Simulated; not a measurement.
ZrSe2: uniaxial strain ε_xx = −2.00 %

Base system: ZrSe₂ in the CdI2 type structure (space group P-3m1, No. 164; a = 3.7351 Å, c = 6.0315 Å; layered, stacked along the Cartesian z axis). Axes: x lies along a and z along c of the hexagonal cell.

Now apply this change: the cell is compressed by 2.00 % along x with no lateral relaxation; the atoms relax in the strained cell.

Method: PBE-D3(BJ), without spin-orbit coupling. Settings: 14×14×8 k-points, 0.05 eV Fermi–Dirac smearing.

```csv
quantity,base,changed,shift
volume per atom,24.29 Å³,23.80 Å³,-0.49 Å³
space group,P-3m1 (No. 164),C2/m (No. 12),–
shortest interatomic distance,5.073 bohr,5.051 bohr,-0.022 bohr
energy relative to the base (free energy F),0 meV/atom,+3.5 meV/atom,+3.5 meV/atom
"pressure (mean of the normal stresses, compression positive)",0.0 GPa,1.0 GPa,+1.0 GPa
band gap,zero,zero,–
"stress (xx, yy, zz, yz, xz, xy; compression positive) (rough)",–,"(2.3, 0.4, 0.2, -0.1, 0.0, 0.0) GPa",–
```

Final structure:

```yaml
crystal:
  lattice:
    - [3.66037, 0.00000, 0.00000]
    - [-1.83019, 3.23467, 0.00000]
    - [0.00000, 0.00000, 6.03154]
  atoms:
    - { symbol: Zr, position: [0.00000, 0.00000, 0.00000] }
    - { symbol: Se, position: [0.33169, 0.66337, 0.26776] }
    - { symbol: Se, position: [0.66831, 0.33663, 0.73224] }
```

Without a gap, meshes like the base's 14×14×8 leave anisotropic stresses uncertain by several tenths of a GPa, and small strain energies with them. Whether these cells are dynamically stable was not tested. All final runs are without spin polarisation. Gaps under 0.05 eV, about the width of the smearing, are given as zero. The zero or small gap of ZrSe2 can change with the level of theory.
